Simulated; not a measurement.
A structure of bcc Ta (0 0 1) on antifluorite Mg2Si (0 0 1) (film strained to the substrate, started from cuts of the bulks and a machine-learned relaxation; slabs Mg10Si6 and Ta12, which can lie off the formulas) off equilibrium:

```xyz
28
Lattice="4.4995 0.0000 -0.0531 0.0000 4.4995 -0.1029 -1.4738 1.5793 27.6686" Properties=species:S:1:pos:R:3 pbc="T T T"
Mg     1.9412     4.1563     2.1286
Mg    -0.4880     2.0106     2.2887
Mg     2.1193     4.3236     8.5982
Mg    -0.1187     2.0367     8.6183
Mg    -0.1258     2.1267     5.4470
Mg     2.0941     4.3614     5.3624
Mg     2.0440     4.5047    15.0379
Mg    -0.1762     2.4637    14.9353
Mg    -0.1656     2.0687    11.7879
Mg     2.1133     4.3412    11.8151
Si    -0.2322     4.3130     3.8190
Si     1.4843     1.6988     0.5288
Si    -0.1397     4.3140    10.1914
Si     2.1239     2.0946     7.0346
Si    -0.2127     5.0910    16.6739
Si     2.0802     2.1636    13.3853
Ta    -0.1715     5.2438    19.7259
Ta     2.0798     3.0202    19.8010
Ta    -0.2022     2.9236    18.0263
Ta     2.0497     5.2326    17.9900
Ta    -0.1045     5.3694    23.3104
Ta     2.1469     3.1165    23.3298
Ta    -0.1368     3.0644    21.5669
Ta     2.1146     5.3192    21.4909
Ta    -0.0767     5.4644    26.8081
Ta     2.2061     3.1816    26.8556
Ta    -0.0752     3.1653    25.1426
Ta     2.1660     5.4040    25.0181
```

Computed with PBE (plane waves to 420 eV, PAW). No spin–orbit coupling; the runs are not spin-polarised. Its k-point mesh 7×7×1, Fermi–Dirac width 0.05 eV.

Q: What forces act on the atoms (eV/Å, in the order given), and what is the pressure?

A: 
| atom | Fx | Fy | Fz |
|---|---|---|---|
| Mg1 | -0.097 | -0.009 | 0.321 |
| Mg2 | 0.082 | -0.059 | 0.261 |
| Mg3 | -0.042 | 0.046 | -0.057 |
| Mg4 | 0.001 | 0.054 | 0.063 |
| Mg5 | -0.119 | -0.082 | 0.104 |
| Mg6 | -0.040 | -0.078 | 0.130 |
| Mg7 | 0.048 | 0.119 | -0.223 |
| Mg8 | 0.004 | -0.053 | -0.262 |
| Mg9 | 0.028 | 0.137 | 0.019 |
| Mg10 | -0.042 | 0.028 | -0.205 |
| Si11 | -0.070 | -0.090 | -0.234 |
| Si12 | -0.014 | -0.022 | 0.088 |
| Si13 | 0.016 | 0.032 | 0.026 |
| Si14 | -0.085 | -0.044 | -0.126 |
| Si15 | 0.001 | 0.056 | -0.101 |
| Si16 | -0.019 | 0.132 | 0.219 |
| Ta17 | 0.050 | 0.117 | 0.067 |
| Ta18 | 0.008 | -0.111 | 0.178 |
| Ta19 | 0.032 | -0.462 | 0.647 |
| Ta20 | 0.060 | 0.165 | 0.584 |
| Ta21 | -0.009 | -0.019 | 0.253 |
| Ta22 | -0.006 | 0.037 | 0.354 |
| Ta23 | -0.019 | -0.076 | -0.222 |
| Ta24 | -0.060 | -0.052 | -0.441 |
| Ta25 | -0.083 | 0.260 | -0.569 |
| Ta26 | 0.373 | -0.051 | -0.660 |
| Ta27 | -0.011 | 0.000 | -0.012 |
| Ta28 | 0.013 | 0.026 | -0.203 |

Pressure: 1.53 GPa.
